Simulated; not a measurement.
Start of a relaxation of TiSe2 on WTe2 (WTe2 trigonal-prismatic (1H), a metastable form; TiSe2 octahedral (1T); layers strained to one cell):

```xyz
6
Lattice="3.5102 0.0000 0.0000 -1.7551 3.0399 0.0000 0.0000 0.0000 27.8200" Properties=species:S:1:pos:R:3 pbc="T T T"
Te     1.7551     1.0133     9.0000
W      0.0000     2.0266    10.8100
Te     1.7551     1.0133    12.6200
Se     0.0000     0.0000    15.7200
Ti     1.7551     1.0133    17.2700
Se     0.0000     2.0266    18.8200
```

The numbers are results of PBE (plane waves to 420 eV, PAW), not measurements. Spin–orbit coupling is left out; the runs are not spin-polarised. Its k-point mesh 15×15×1, Fermi–Dirac width 0.05 eV. A dipole correction is on.

Without a dispersion term the force test is met over a range of spacings. Held fixed: the whole cell; free forces relaxed under 0.012 eV/Å.

Question: What does it relax into, and how much energy is released?

Answer: The energy falls by 0.082 eV, and the end has space group P3m1, which the start had and the run cannot lower; the largest move of an atom within the cell is 0.527 Å (Te1).

```xyz
6
Lattice="3.5102 0.0000 0.0000 -1.7551 3.0399 0.0000 0.0000 0.0000 27.8200" Properties=species:S:1:pos:R:3 pbc="T T T"
Te     1.7551     1.0133     8.4732
W      0.0000     2.0266    10.3067
Te     1.7551     1.0133    12.1423
Se     0.0000     0.0000    16.2093
Ti     1.7551     1.0133    17.7739
Se     0.0000     2.0266    19.3345
```
